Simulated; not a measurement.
Checking a run of the program on a (100) slab of La (cut from a parent of space group no. 194; 4 atoms in the cell). The aim is a self-consistent single point with DFT, LDA (PW92), plane waves, default PAW files made with PBE.

Cell that was meant: a = 3.7610 Å, b = 6.1063 Å, c = 17.4285 Å, α = 90.00°, β = 90.00°, γ = 90.00°.

Part of the input:

Input:
```yaml
    - { symbol: La, position: [0.426656, 0.750345, 0.342380] }
    - { symbol: La, position: [0.926980, 0.246536, 0.655192] }
    - { symbol: La, position: [0.933739, 0.747202, 0.530926] }
basis:
  ecutwfc: 210.0
kpoints:
  mp_grid: { grid: [7, 5, 1] }
hamiltonian:
```

Log, with long lists cut:

```
   [... lines left out ...]
k-points: 18 of 35 (time reversal used)
PAW frozen core: La, regenerated for the run's functional, and the local potential with it
Initial density: superposition of atomic densities (neutral atoms: chi_scale 0, normalization atom), corrected by the library's trained network
Initial wavefunctions: pseudopotential atomic-orbital guess
Eigensolver: davidson
Functional: x = slater, c = lda
SCF iter   1: F=—  HF=-24297.893799 eV  |F-HF|=—  |Δ(HF+E_count)|=         —  Δρ=7.97e-3  dr2=6.82e-1  ethr=1.77e-3  p=-0.008 e·Å  D=-3.52e-3 V/Å  ΔV_dip=0.06 eV  dr2_dipole=1.86e-2  V_vac-E_F(+/−)=2.66/2.59 eV  ⟨swp⟩=8.9  Hψ=2952  notcnv=0
all-band conjugate gradients solve this SCF's bands
efield: sawtooth ramp at fractional position 0.9488 (placed from the atoms, in the widest stretch of the axis that holds none …
   [... lines left out ...]
WARN: efield: at this solve's end the planar-averaged density reaches 1.44e-4 e/Å³ inside the ramp window [0.8914, 0.1062] (bound 1e-5 e/Å³) …
SCF 1 converged in 8 iterations: F = -24297.844147 eV  dr2 = 9.97e-8
Free energy (F): -24297.844147 eV
Internal energy: -24297.800623 eV  (E = F + TS)
E sigma→0 (E₀):  -24297.822385 eV
Entropy (-TS):   -0.043523 eV (-10.881 meV/atom)
Fermi energy:    2.337922 eV
Dipole field:    D = -0.003325 V/Å  (p = -0.007355 e·Å, saw-weighted, corrected)
Work function:   Φ+ = withheld (plateau slope 2.2e-2 eV/Å)   Φ− = withheld (plateau slope 1.6e-2 eV/Å)
Levels:          The Fermi level and band energies are counted from a zero that moves with the ramp; work functions are not
Vacuum region:   at the solve's end the planar-averaged density reaches 1.44e-4 e/Å³ inside the ramp window [0.8914, 0.1062] (bound 1e-5 e/Å³)
--- Forces (eV/Å), atoms counted from 1 ---
  atom   1  La     0.00174455    -0.10509748     0.21924391
  atom   2  La     0.01472857    -0.00171495     0.79862340
  atom   3  La    -0.00418848     0.02473354    -0.67954483
  atom   4  La    -0.00492455     0.08188067    -0.33968423
```

Task: Is this run sound? If not, what is wrong?

Result: The run is not sound. The fault is a basis or grid far too coarse for these potentials. The error of an incomplete plane-wave basis or grid does not cancel at such settings. To fix it, restore the cutoff that the potentials need and check convergence. The warning about density inside the ramp window is a separate matter: it also comes at the higher cutoff, where the work functions are withheld too, so neither input serves for a work function. The run converged in 8 iterations without an error; against the sound input the free energy goes up by 760 meV/atom and the largest force goes from 0.838 to 0.799 eV/Å.

The sound input it was made from differs as follows (other fixes are possible):
```diff
-basis:
-  ecutwfc: 210.0
```

With that input, the run converged in 11 iterations: free energy E − TS (on the zero of these files) -24300.8841 eV; Fermi level (on the code's own zero) 2.33 eV; largest force (vector length) 0.838 eV/Å (DFT, LDA (PW92), plane waves, default PAW files made with PBE).

On the sound input: the starting cell was generated: these elements placed on a structure prototype, without a prior relaxation; it need not be a known phase or ordering of this composition. The slab is cut from that crystal, and its faces are unrelaxed. Its atoms were displaced at random.
